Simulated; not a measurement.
Start from GaSe in the beta-GaS type structure (space group P6_3/mmc, No. 194; a = 3.769 Å, c = 15.960 Å; layered, stacked along the Cartesian z axis).

Method: PBE-D3(BJ) (plane waves to 420 eV, PAW, no spin-orbit coupling).

Base values:

- Band gap: 0.87 eV
- Volume per atom: 24.54 Å³

The change: the layers are restacked (one layer a cell, next layer not shifted, start P-6m2; a/√3 is a third of the long diagonal of a hexagonal layer's cell, and shifts in brackets are in units of the in-plane vectors) and relaxed within that symmetry, which keeps the Se atoms of neighbouring layers directly above each other and stops the layers from sliding to a better stacking.

Starting cell:

```
CELL_PARAMETERS angstrom
     -1.88451    -3.26406     0.00000
     -1.88451     3.26406     0.00000
      0.00000     0.00000    -7.97985
ATOMIC_POSITIONS crystal
  Se 0.66667 0.33333 0.00000
  Ga 0.33333 0.66667 0.85229
  Ga 0.33333 0.66667 0.54608
  Se 0.66667 0.33333 0.39837
```

**Question.** Predict the new energy relative to the base.

**Answer.** The energy goes up by 19 meV/atom.

**Question.** How does this affect the band gap?

**Answer.** The band gap goes up by 0.385 eV (0.87 eV → 1.25 eV).

**Question.** What does the calculation give for the volume per atom after the change?

**Answer.** The volume per atom goes up by 1.83 Å³ (24.54 Å³ → 26.37 Å³).

No phonon test of stability was made.

The program is an electronic-structure code.
